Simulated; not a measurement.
Data:

```yaml
crystal:
  lattice:
    - [3.64108, 0.00000, 0.00000]
    - [-1.82054, 3.15326, 0.00000]
    - [0.00000, 0.00000, 12.11129]
  atoms:
    - { symbol: S, position: [0.00000, 0.00000, 0.13741] }
    - { symbol: Zr, position: [0.66667, 0.33333, 0.25760] }
    - { symbol: S, position: [0.33333, 0.66667, 0.37790] }
    - { symbol: S, position: [0.66667, 0.33333, 0.62210] }
    - { symbol: Zr, position: [0.33333, 0.66667, 0.74240] }
    - { symbol: S, position: [0.00000, 0.00000, 0.86259] }
```

No spin polarisation.

Method: PBE-D3(BJ) (PAW, scalar-relativistic without spin-orbit coupling). Γ-centred 10×10×3 mesh, Fermi–Dirac width 0.05 eV.

Predict the gap character and band gap.


- Gap character (in this cell's own zone, which can be folded) = indirect, K–Γ (80 % along) → M
- Band gap = 0.68 eV

Whether these cells are dynamically stable was not tested. The cell was made from ZrS$_{2}$ in the CdI2 type structure (space group P-3m1, No. 164; layered, stacked along the Cartesian z axis) by this change: the layers are restacked (two layers a cell, second shifted by a/√3 one way, start P-3m1; a/√3 is a third of the long diagonal of a hexagonal layer's cell, and shifts in brackets are in units of the in-plane vectors) and relaxed.
